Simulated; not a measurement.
**Response to strain in Ta**

The reference is Ta in the bcc (W type) structure (space group Im-3m, No. 229; a = 3.321 Å; relaxed with 0.1 eV smearing). Axes: x, y, z lie along the cube axes.

Strains are applied to the cell and any free atomic positions relax; under biaxial strain the out-of-plane vector relaxes too.

All numbers come from PBE, PAW, 420 eV (no spin-orbit coupling), earlier PAW set.

Notes on the quantities. pressure: mean of the normal stresses, compression positive; energy relative to the base: free energy F.

```tsv
variant	pressure	space group	energy relative to the base
base	0.0 GPa	Im-3m (No. 229)	0 meV/atom
biaxial strain −1.24 %, plane normal [001], relaxed out of plane	2.0 GPa	I4/mmm (No. 139)	+4.1 meV/atom
biaxial strain +1.32 %, plane normal [001], relaxed out of plane	-1.9 GPa	I4/mmm (No. 139)	+4.3 meV/atom
biaxial strain +2.14 %, plane normal [001], relaxed out of plane	-2.9 GPa	I4/mmm (No. 139)	+11 meV/atom
biaxial strain −0.25 %, plane normal [111], relaxed out of plane	0.5 GPa	R-3m (No. 166)	+0.2 meV/atom
isotropic strain −1.22 %	7.6 GPa	Im-3m (No. 229)	+15 meV/atom
isotropic strain +0.66 %	-3.7 GPa	Im-3m (No. 229)	+4.3 meV/atom
uniaxial strain ε_xx = −1.32 %	2.7 GPa	I4/mmm (No. 139)	+2.7 meV/atom
uniaxial strain ε_yy = −2.79 %	5.8 GPa	I4/mmm (No. 139)	+12 meV/atom
uniaxial strain ε_zz = +2.77 %	-5.0 GPa	I4/mmm (No. 139)	+11 meV/atom
```

Stability against distortions was not tested. All final runs are without spin polarisation.
